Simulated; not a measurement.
Base system: Sc in the hcp (Mg type) structure (space group P6_3/mmc, No. 194; a = 3.277 Å, c = 5.086 Å).

The values are results of PBEsol/PAW, spin-orbit coupling left out, not measurements.

One change was made to it. Results:

```json
[
 {"quantity": "lattice parameter a", "base": "3.277 Å", "after": "3.641 Å"},
 {"quantity": "c/a ratio", "base": "1.552", "after": "1.648"}
]
```

Problem. Which of these changes matches the shifts?
A. Sc → La
B. Sc → Mn
C. Sc → V

Solution. A, Sc → La. For comparison, the lattice parameter a in the other runs: Sc → V gives 2.574 Å; Sc → Mn gives 2.452 Å.

Stability against distortions was not tested. For La, V and Mn in this form, whether it has been made was not checked. Starting moments died away, wholly or in part, for Sc → V and Sc → Mn; another magnetic solution may exist. All final runs are without spin polarisation. This is not the structure that La has at room temperature and ambient pressure, which is double hcp. This is not the structure that V has at room temperature and ambient pressure. This is not the structure that Mn has at room temperature and ambient pressure.
